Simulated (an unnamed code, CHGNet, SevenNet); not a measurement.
## InF3 (R-3c, No. 167; cell taken from a computed entry): properties by level of theory

```
level (code)        equilibrium lattice constant a (Å)  lattice parameter c (Å)
------------------  ----------------------------------  -----------------------
CHGNet-r²SCAN                                    5.107                   14.725
SevenNet-l3i5                                    5.505                   14.652
LDA (unnamed code)                                     5.084                   14.563
PBE (unnamed code)                                     5.589                   14.567
r²SCAN-D4 (unnamed code)                               5.209                   14.668
```

Caveats: the relaxation could not lower the start's symmetry, so the cell can be a saddle point above a distorted one (CHGNet-r²SCAN, SevenNet-l3i5, LDA, PBE, r²SCAN-D4). The unnamed code's density-functional and Hartree–Fock values are scalar-relativistic unless marked +SOC, with PAW data made under PBE.

Static lattice: no zero-point or thermal effects.

The unnamed code is an electronic-structure program.
